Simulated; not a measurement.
System: WS₂ trilayer (three stacked layers with a wide vacuum above and below, not the bulk crystal; P-6m2, No. 187, 9 atoms in the cell; start mp-1025571; a measured phase of this formula has another space group). Method: PBEsol (PAW).

Numerical settings: plane-wave cutoff 520 eV, 12×12×2 k mesh (along the axes of the cell as run), Fermi–Dirac smearing 0.01 eV, no spin polarisation, scalar-relativistic PAW data made under PBE.

Cell (relaxed at this level):

```cif
data_S6W3
_chemical_formula_sum 'W3 S6'
_space_group_name_H-M_alt 'P-6m2'
_space_group_IT_number 187
_space_group_name_Hall 'P -6 2'
_cell_length_a 3.14592
_cell_length_b 3.14592
_cell_length_c 28.31591
_cell_angle_alpha 90.000
_cell_angle_beta 90.000
_cell_angle_gamma 120.000
loop_
_atom_site_label
_atom_site_type_symbol
_atom_site_symmetry_multiplicity
_atom_site_Wyckoff_symbol
_atom_site_fract_x
_atom_site_fract_y
_atom_site_fract_z
_atom_site_occupancy
W1 W 1 b 0.00000 0.00000 0.50000 1
W2 W 2 i 0.66667 0.33333 0.27584 1
S1 S 2 g 0.00000 0.00000 0.22052 1
S2 S 2 g 0.00000 0.00000 0.33123 1
S3 S 2 i 0.66667 0.33333 0.44464 1
```

Task: Give the computed band gap, smallest direct gap on the k points sampled and direct gap at Γ.

Result: 
* **band gap**: 1.33 eV
* **smallest direct gap on the k points sampled**: 1.89 eV
* **direct gap at Γ**: 2.57 eV

Note: the level has no dispersion term, so the spacing of the three layers within the stack can rest on weak binding.

Spin–orbit coupling is not included.

Computed values are for the static lattice.

A start named mp-… is a Materials Project structure, which need not be a measured phase.

The program is a quantum-chemistry and plane-wave code.
